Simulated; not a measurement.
Start of a relaxation of GaN-ML on GaN-ML on GaN-ML (facing Ga atop N, held by symmetry; GaN-ML a predicted or substrate-bound sheet, here free):

```
CELL_PARAMETERS angstrom
      3.20705     0.00000     0.00000
     -1.60352     2.77738     0.00000
      0.00000     0.00000    24.70000
ATOMIC_POSITIONS crystal
  Ga 0.33333 0.66667 0.36437
  N  0.66666 0.33333 0.36437
  Ga 0.66666 0.33333 0.50000
  N  0.00000 0.00000 0.50000
  Ga 0.00000 0.00000 0.63563
  N  0.33333 0.66667 0.63563
```

The numbers are results of PBE+D3(BJ) (plane waves to 420 eV, PAW), not measurements. Scalar-relativistic, without spin–orbit coupling. Its k-point mesh 12×12×1, Fermi–Dirac width 0.01 eV. A dipole correction is on.

Held fixed: the whole cell; free forces relaxed under 0.012 eV/Å.

Q: What does it relax into, and how much energy is released?

A: The energy falls by 0.043 eV, and the end has space group P3m1, which the start had and the run cannot lower; the largest move of an atom within the cell is 0.342 Å (Ga5).

```
CELL_PARAMETERS angstrom
      3.20705     0.00000     0.00000
     -1.60352     2.77738     0.00000
      0.00000     0.00000    24.70000
ATOMIC_POSITIONS crystal
  Ga 0.33333 0.66667 0.37769
  N  0.66667 0.33333 0.37718
  Ga 0.66667 0.33333 0.49953
  N  0.00000 0.00000 0.50057
  Ga 0.00000 0.00000 0.62177
  N  0.33333 0.66667 0.62326
```
